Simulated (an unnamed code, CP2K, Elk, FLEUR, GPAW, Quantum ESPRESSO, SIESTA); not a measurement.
**LiF (P1, 2 atoms in the cell) computed with different codes at matched settings**

Self-consistent single point, at a second geometry (atoms moved at random). First geometry:

```
LiF
1.0
    0.00000     2.01803     2.01803
    2.01803     0.00000     2.01803
    2.01803     2.01803     0.00000
Li F
1 1
Direct
  0.00000   0.00000   0.00000
  0.50000   0.50000   0.50000
```

Second geometry:
```yaml
crystal:
  lattice:
    - [0.00000, 2.01803, 2.01803]
    - [2.01803, 0.00000, 2.01803]
    - [2.01803, 2.01803, 0.00000]
  atoms:
    - { symbol: Li, position: [0.99687, 0.00824, 0.99446] }
    - { symbol: F, position: [0.50313, 0.49176, 0.50554] }
```

Shared settings, as the unnamed code writes them: kpoints.mp_grid.grid = 9 9 9; scf.occupations.method = fixed. Potentials and cutoffs stand in the table.

```tsv
code	model	ΔF from the first geometry (meV/atom)	largest force (eV/Å)	gap on the mesh (eV)	cutoff
Quantum ESPRESSO	PBE, SSSP 1.1.2 efficiency (PBE) pseudopotentials	0.7	0.066	9.008	40 Ry
Elk	PBE, all-electron FP-LAPW, Elk's shipped species files, default APW+lo basis	-0.2	–	9.006	rgkmax 7
FLEUR	PBE, all-electron FLAPW (FLEUR), scalar-relativistic valence	0.8	0.075	9.326	Kmax 4.5 1/bohr
GPAW	PBE, GPAW PAW datasets PBE (gpaw-data 1.0.1)	0.9	0.084	9.018	950 eV
unnamed code	PBE, default PAW files	0.7	0.065	9.033	420 eV
CP2K	PBE, GPW, DZVP-MOLOPT-SR-GTH basis, GTH-PBE potentials (GTH_POTENTIALS)	0.3	–	8.999	grid 550 Ry
SIESTA	GGA PBE, numerical atomic orbitals TZP, PseudoDojo PBE standard norm-conserving potentials (rewritten from UPF to PSML)	0.7	0.076	8.983	grid 400 Ry
```

A dash marks a value that a program does not give, or that is left out as unsure.

Gaps are read on the mesh.

The spread over the programs that give each value: ΔF from the first geometry within 1.1 meV/atom; largest force within 0.019 eV/Å; gap on the mesh within 0.343 eV.

CP2K and SIESTA use small atom-centred bases, whose incompleteness enters pressures, forces and empty levels differently from a plane-wave cutoff. Elk and FLEUR treat all electrons, but the usual bases taken here (sphere radii, linearisation, local orbitals, empty states) were not tested for convergence, so the values are no reference for the others. In the pressure, CP2K (by 1.39) and SIESTA (by 2.42) lie more than 1 GPa from the median of the plane-wave programs. In the gap, FLEUR (by 0.308) lies more than 0.12 eV from the median of the plane-wave programs.

The starting cell comes from a database of computed structures (which also holds hypothetical and non-ambient phases and stackings), without a prior relaxation at this level. Its lattice was rescaled by a random factor within 2.5 % of one. For this run, on top of that: atoms moved at random.

Left out of this page: ABINIT (with a known weakness of the program).

Keys are those of the unnamed code.
